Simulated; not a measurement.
Terminations of the (0001) surface of hcp Ru, measured from the surface 'clean 1x1'. Atoms come from or go to: Au: fcc Au, In: tetragonal indium, Mg: hcp Mg, Mn: fcc-type Mn, layered antiferromagnet, Mo: bcc Mo, Pd: fcc Pd, Ru: hcp Ru, Si: silicon, Ta: bcc Ta, Y: hcp Y, Zn: hcp Zn. ΔE is the energy of forming the row's surface from that one (negative: more stable at these reservoirs); the vacuum level's shift is aligned on the shared bottom. No zero-point or thermal terms. These are constructed structures in small cells; real faces may alloy, dewet or reconstruct in larger ones, and not all known structures of the face are among them. Slabs of about 11 Å, Fermi-Dirac smearing of 0.1 eV. Bottom of the slabs: a bare face, its two planes held. Relaxed from the named starts with such symmetry as they have, on meshes of like density; energies extrapolated to zero smearing; spin only where a row says so; no spin-orbit coupling, no U. Brackets mark spin-polarised runs, whose order is one that fits the cell. A dash marks a value that is undefined for that row (no clear gap, or no work function of a gapped slab) or was not read reliably on its mesh.

Method: PBE (plane waves to 420 eV, PAW).

```csv
surface,atoms added per 1x1,ΔE per 1x1 (eV),shift of the vacuum level (eV),work function (eV)
a layer of Mg in place of the second plane,"+1 Mg, -1 Ru",0.44,0.36,5.34
a layer of Zn in place of the second plane,"-1 Ru, +1 Zn",0.20,0.35,5.32
"(√3x√3)R30° surface alloy, Y on one Ru site of the top plane (3 Ru–Y bonds broke)","-0.333 Ru, +0.333 Y",-0.53,-2.07,2.89
"a layer of Mn in place of the second plane [spin start, no net moment]","+1 Mn, -1 Ru",-0.13,-0.32,4.65
a layer of Mo in place of the second plane,"+1 Mo, -1 Ru",(withheld),-0.32,4.65
a pseudomorphic layer of Ta in the host's stacking,+1 Ta,0.28,0.22,5.20
"(√3x√3)R30° layer of Si, one a cell, on the site that continues the host's stacking",+0.333 Si,-0.26,-0.25,4.73
a pseudomorphic layer of Mg in the host's stacking,+1 Mg,-0.36,-0.82,4.17
a layer of Au in place of the second plane,"+1 Au, -1 Ru",1.11,0.45,5.42
"(√3x√3)R30° surface alloy, Pd on one Ru site of the top plane","+0.333 Pd, -0.333 Ru",-0.09,0.04,5.01
a layer of Pd in place of the second plane,"+1 Pd, -1 Ru",0.55,0.36,5.34
"(√3x√3)R30° layer of In, one a cell, on the site that continues the host's stacking",+0.333 In,-0.24,-0.89,4.10
```

### Question
Some entries are withheld; supply them.

### Answer

- a layer of Mo in place of the second plane, ΔE per 1x1 (eV): -0.10
